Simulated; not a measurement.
C interstitial started as a split pair with N in zinc-blende BN: one set of geometries, relaxed with PBE, evaluated (PAW, plane waves to 420 eV, 500 eV under r2SCAN) with PBE, r2SCAN.

Cell and caveats: 64-site cell; 2×2×2 shifted k-points; start: split with N; charged states image-corrected; not converged in cell size; relaxed from one start, so a lower configuration may exist; flagged in the runs: a strain field that reaches the edge of the cell.

```csv
quantity,PBE,r2SCAN
host gap (eV),4.46,…
ε(+1/0) above the VBM (eV),1.72,…
ε(0/−1) above the VBM (eV),3.41,…
largest moment on one atom at charge +1 (μB),0.26,…
neutral formation energy against graphite (eV),10.68,…
largest moment on one atom at charge 0 (μB),0.00,…
largest moment on one atom at charge −1 (μB),0.25,…
```

**Question.** Given the lower rungs, what does r2SCAN give?

**Answer.** 
- host gap (eV), r2SCAN: 4.99
- ε(+1/0) above the VBM (eV), r2SCAN: 1.99
- ε(0/−1) above the VBM (eV), r2SCAN: 3.46
- largest moment on one atom at charge +1 (μB), r2SCAN: 0.29
- neutral formation energy against graphite (eV), r2SCAN: 10.82
- largest moment on one atom at charge 0 (μB), r2SCAN: 0.06 (the total moment is zero: small opposite moments cancel in a broken-symmetry singlet)
- largest moment on one atom at charge −1 (μB), r2SCAN: 0.26

The program is a first-principles code.
